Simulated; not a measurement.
PBE against r2SCAN: InP, uniaxial strain ε_xx = −3.90 %

Consider InP in the zinc blende structure (space group F-43m, No. 216; a = 5.960 Å). Axes: x, y, z lie along the cube axes.

(Cell as relaxed with PBE.)

Levels (PAW, earlier PAW set): PBE (420 eV, no spin-orbit coupling); r2SCAN (500 eV, without spin-orbit coupling).

Each level relaxes its own structure.

```csv
base,PBE,r2SCAN
volume per atom,26.46 Å³,25.77 Å³
lattice parameter a,596.0 pm,590.7 pm
band gap,0.44 eV,1.02 eV
```

One thing is altered: uniaxial strain ε_xx = −3.90 %, all other strain components held at zero; the atoms relax in the strained cell.

| quantity | PBE | r2SCAN |
|---|---|---|
| band gap | 0.53 eV | 1.12 eV |
| electron mass | 0.045 mₑ along x, 0.055 mₑ across (at Γ) | 0.082 mₑ along x, 0.088 mₑ across (at Γ) |
| gap character | direct at Γ | direct at Γ |
| energy relative to the base (free energy F) | +11 meV/atom | +12 meV/atom |
| valence-band top at Γ (three highest levels, from the VBM) | 0.00, -0.17, -0.17 eV | 0.00, -0.19, -0.19 eV |

PBE's band gap lies 0.59 eV below r2SCAN's; PBE's energy relative to the base lies 1.1 meV/atom below r2SCAN's; the two agree on the gap character. Neither level is exact; r2SCAN is the comparison here, not a measurement.

Effective masses come from finite differences of ±0.01 Å⁻¹. No phonon test of stability was made. Labels are those of the standard path for the cell's own space group.
